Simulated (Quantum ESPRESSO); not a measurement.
Density of states of MgCd2 (Amm2, 6 atoms in the cell).

```
CELL_PARAMETERS angstrom
      4.97676     0.00000     0.00000
      0.00000     1.60258     8.01258
      0.00000    -1.60258     8.01258
ATOMIC_POSITIONS crystal
  Mg 0.50000 0.88981 0.88981
  Mg 0.50000 0.21864 0.21864
  Cd 0.00000 0.99982 0.99982
  Cd 0.00000 0.66845 0.66845
  Cd 0.00000 0.33323 0.33323
  Cd 0.50000 0.55672 0.55672
```

Level of theory: LDA (PZ), GBRV 1.5 ultrasoft (LDA) pseudopotentials (plane waves; Quantum ESPRESSO).

SCF settings: ecutwfc = 40 Ry; ecutrho = 200 Ry; occupations = smearing; smearing = fermi-dirac; degauss = 0.0073499 Ry; potentials = {Mg: mg_lda_v1.4.uspp.F.UPF, Cd: cd_lda_v1.uspp.F.UPF}; K_POINTS = automatic 3 5 5 0 0 0; conv_thr = 1e-10 Ry; mixing_beta = 0.3. Keys of the DOS step: nscf.calculation = nscf; nscf.occupations = tetrahedra; nscf.nbnd = 43; nscf.startingwfc = random; nscf.diago_thr_init = 1e-06; nscf.diagonalization = cg; nscf.K_POINTS = automatic 5 8 8 0 0 0; projwfc.x.filpdos = pdos; projwfc.x.DeltaE = 0.05 eV; projwfc.x.ngauss = 0; projwfc.x.degauss = 0.01 Ry.

The starting cell comes from a database of computed structures (which also holds hypothetical and non-ambient phases and stackings), without a prior relaxation at this level.

Total DOS (both spins), as means of the tabulated values in each energy bin; the zero is the program's Fermi level or highest filled level, and the curve is cut to this window. The 5 × 8 × 8 mesh is coarse for the 0.01 Ry Gaussian broadening, so much of the rise and fall from bin to bin can be sampling noise; the overall level and the slow rise with energy are the safer reading:

(E (eV), states/eV/cell): (-7.80, 0.47); (-7.40, 1.08); (-7.00, 0.93); (-6.60, 0.58); (-6.20, 1.15); (-5.80, 1.27); (-5.40, 0.99); (-5.00, 1.27); (-4.60, 1.10); (-4.20, 1.47); (-3.80, 1.77); (-3.40, 2.26); (-3.00, 1.62); (-2.60, 1.63); (-2.20, 1.79); (-1.80, 2.55); (-1.40, 1.40); (-1.00, 2.16); (-0.60, 1.63); (-0.20, 2.00); (0.20, 2.05); (0.60, 2.67); (1.00, 2.38); (1.40, 2.44); (1.80, 2.75); (2.20, 2.48); (2.60, 3.16)

Around zero the curve holds about 2 states/eV/cell, so this is a metal.
